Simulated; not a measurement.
Cl on the 1x1 (001) (indexed on the two-atom tetragonal cell) surface of TiAl (cut with top plane Ti), one in a 1x1 cell, energies for each (8.0 Å²). Energies are against ½ Cl2(g), without zero-point or thermal terms; each row is named by its start.

Method: PBE (plane waves to 420 eV, PAW).

Model: 5-atom slab (Ti3Al2, Ti on both faces) plus the Cl, 7.9 Å thick at the start under the adsorbate (thin: gaps and levels are the slab's own), 10x10x1 mesh, Fermi-Dirac 0.1 eV, dipole correction, 2 atoms held, the rest relaxed; each run with such symmetry as its start has, which keeps Cl from moving sideways, so that zero drift doesn't show a site to be a minimum; no spin, no spin-orbit, no U, no dispersion correction.

A negative adsorption energy means that the adsorbate is more stable on the surface than in its reference. Heights count from the host atoms within 0.3 Å of the top one.

| starting site | E_ads (eV) | height (Å) | nearest host atom (Å) | bonded to | Δ work function (eV) | lateral drift (Å) |
|---|---|---|---|---|---|---|
| hollow Ti-Ti-Ti-Ti over Al at depth 1.9 Å | -2.67 | 1.55 | Ti 2.53 | Ti | -0.36 | 0.0 |
| top Ti | -1.83 | 2.17 | Ti 2.17 | Ti | 1.22 | 0.0 |
| bridge Ti-Ti (span 2.8 Å) | -2.46 | 1.86 | Ti 2.33 | Ti | 0.50 | 0.0 |
